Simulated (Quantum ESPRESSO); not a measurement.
A self-consistent single point of a (001) slab of Li2ZrN2 (cut from a parent of space group no. 164; 5 atoms in the cell) with Quantum ESPRESSO.

Method: PBEsol, PseudoDojo standard norm-conserving (PBESOL) pseudopotentials (plane waves; Quantum ESPRESSO 7.5).

The change in words: vacuum of 10 angstrom (first run: 14 Å); tstress: true → default; tefield: default → true; dipfield: default → true; edir: default → 3; emaxpos: default → 0.97; eopreg: default → 0.05; and 1 further keys. Reference geometry:
```xyz
5
Lattice="3.2881 0.0000 0.0000 -1.6441 2.8476 0.0000 0.0000 0.0000 18.1810" Properties=species:S:1:pos:R:3 pbc="T T T"
Li     1.6441     0.9492    11.1810
Li     0.0000     1.8984     7.0000
Zr     0.0000     0.0000     9.0905
N      1.6441     0.9492     7.8746
N      0.0000     1.8984    10.3064
```

Reference input (self-consistent single point, DFT, PBEsol, plane waves, PseudoDojo standard norm-conserving (PBESOL) pseudopotentials): ecutwfc = 85 Ry; occupations = smearing; smearing = fermi-dirac; degauss = 0.00147 Ry; mixing_mode = local-TF; potentials = {Li: Li.upf, Zr: Zr.upf, N: N.upf}; K_POINTS = automatic 4 4 1 0 0 0; conv_thr = 1e-10 Ry; mixing_beta = 0.3. This run's input differs from it in these lines:

```diff
@@ -6,3 +6,4 @@
   tprnfor = .true.,
-  tstress = .true.,
+  tefield = .true.,
+  dipfield = .true.,
 /
@@ -16,2 +17,6 @@
   degauss = 0.00147,
+  edir = 3,
+  emaxpos = 0.970,
+  eopreg = 0.05,
+  eamp = 0.0,
 /
@@ -29,9 +34,9 @@
   -1.644072471     2.847617051     0.000000000
-   0.000000000     0.000000000    18.181019000
+   0.000000000     0.000000000    14.181016000
 ATOMIC_POSITIONS {crystal}
-Li    0.666666667    0.333333333    0.614983000
-Li    0.333333333    0.666666667    0.385017000
+Li    0.666666667    0.333333333    0.647416000
+Li    0.333333333    0.666666667    0.352584000
 Zr    0.000000000    0.000000000    0.500000000
-N     0.666666667    0.333333333    0.433122000
-N     0.333333333    0.666666667    0.566878000
+N     0.666666667    0.333333333    0.414258000
+N     0.333333333    0.666666667    0.585742000
 K_POINTS {automatic}
```

Output (repeated stretches shortened):

```
     Self-consistent Calculation

     iteration #  1     ecut=    85.00 Ry     beta= 0.30

     Adding external electric field

     Computed dipole along edir(3) :
        Dipole                0.0043 Ry au,          0.0108 Debye
        Dipole field          0.0001 Ry au,

        Potential amp.       -0.0030 Ry
        Total length         25.4583 bohr

     total energy              =    -171.72986079 Ry
     estimated scf accuracy    <       1.75574824 Ry

     iteration #  2     ecut=    85.00 Ry     beta= 0.30

     Adding external electric field

     Computed dipole along edir(3) :
   [... lines left out ...]
        Dipole                0.0000 Ry au,          0.0000 Debye
        Dipole field          0.0000 Ry au,

        Potential amp.       -0.0000 Ry
        Total length         25.4583 bohr

     total energy              =    -171.55973459 Ry
     estimated scf accuracy    <          6.2E-10 Ry

     iteration # 27     ecut=    85.00 Ry     beta= 0.30

     Adding external electric field

     Computed dipole along edir(3) :
        Dipole                0.0000 Ry au,          0.0000 Debye
        Dipole field          0.0000 Ry au,

        Potential amp.       -0.0000 Ry
        Total length         25.4583 bohr
     End of self-consistent calculation

     the Fermi energy is     2.6440 ev

!    total energy              =    -171.55973460 Ry
     estimated scf accuracy    <          9.3E-11 Ry
     smearing contrib. (-TS)   =      -0.00000000 Ry
     internal energy E=F+TS    =    -171.55973460 Ry

     electric field correction =       0.00000000 Ry

     convergence has been achieved in  27 iterations

     Forces acting on atoms (cartesian axes, Ry/au):

     atom    1 type  1   force =    -0.00000001   -0.00000000   -0.00542726
     atom    2 type  1   force =     0.00000000    0.00000001    0.00542630
     atom    3 type  2   force =     0.00000014   -0.00000012   -0.00000003
     atom    4 type  3   force =    -0.00000013    0.00000014    0.00912653
     atom    5 type  3   force =    -0.00000001   -0.00000003   -0.00912554

     Total force =     0.015016     Total SCF correction =     0.000031

   JOB DONE.
```

The run converged in 27 iterations. Against the reference run the free energy is nearly the same (within 1 meV/atom), the largest force hardly changes (0.236 to 0.235 eV/Å) and the gap on the mesh goes from 1.021 to 0.942 eV.

The starting cell comes from a database of computed structures (which also holds hypothetical and non-ambient phases and stackings), without a prior relaxation at this level. The slab is cut from that crystal, and its faces are unrelaxed. Its lattice was rescaled by up to half a per cent. Spin polarisation is off, though cut faces can carry moments; a gap of a slab can lie between surface states.

Cost on one core of a shared machine: roughly 2 min.
